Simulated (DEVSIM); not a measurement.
Structure: Cr/Ta2O5/p-Si capacitor, at 300 K.

Layer 1 from the left is Ta2O5, thickness (nm) 28.0. Layer 2 from the left is Si, thickness (nm) 620, Na (cm⁻³) 8.7e17.

Metal gate on the left, work function 4.5 eV. Fixed charge at the semiconductor interface 3.7e10 cm⁻² (in units of +e); interface traps 3e11 cm⁻² eV⁻¹, uniform in energy, neutral level at 0.7 of the gap above the valence band.

Constants are typed, rounded textbook-type inputs, not results; the design itself was drawn at random and stands for no fabricated device. Values at 300 K.

Ta2O5: gap (eV) 4.4, affinity (eV) 3.3, permittivity 24. Si: gap (eV) 1.124, affinity (eV) 4.05, permittivity 11.7, Nc (cm⁻³) 2.86e19, Nv (cm⁻³) 3.1e19.

DEVSIM, 1D Poisson equation in equilibrium, Boltzmann statistics, complete ionisation; no quantum confinement or tunnelling. Metal contacts follow the ideal Schottky-Mott rule: no Fermi-level pinning, no interface dipoles.

Problem. What does the simulation give for the minimum of the low-frequency capacitance, the flat-band voltage?

Solution. minimum of the low-frequency capacitance 0.240 μF/cm²; flat-band voltage -0.63 V.
